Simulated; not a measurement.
## NaI, response to strain

Start from NaI in the rock salt structure (space group Fm-3m, No. 225).

```
CELL_PARAMETERS angstrom
      0.00000     3.20105     3.20105
      3.20105     0.00000     3.20105
      3.20105     3.20105     0.00000
ATOMIC_POSITIONS crystal
  Na 0.00000 0.00000 0.00000
  I  0.50000 0.50000 0.50000
```

Cartesian axes are those of the cell as printed.

Strains are applied to the cell and any free atomic positions relax; under biaxial strain the out-of-plane vector relaxes too.

Computed with PBEsol (PAW; 420 eV plane waves; no SOC).

```csv
"biaxial strain, plane normal [001], relaxed out of plane (%)",band gap (eV)
0,3.60
0.5,3.57
1,?
1.5,3.53
2,3.50
2.5,3.48
3,3.46
```

Task: Fit E_g = E₀ + Dε (ε in %) to the rows shown and predict the withheld row.

Result: Least squares on the printed values gives E₀ = 3.60 eV, D = -46.5 meV per % of strain (largest residual 0.00 eV); this predicts 3.55 eV, and the run gives 3.55 eV, in agreement.

With I present, leaving out spin-orbit coupling can change the band edges. No phonon test of stability was made.
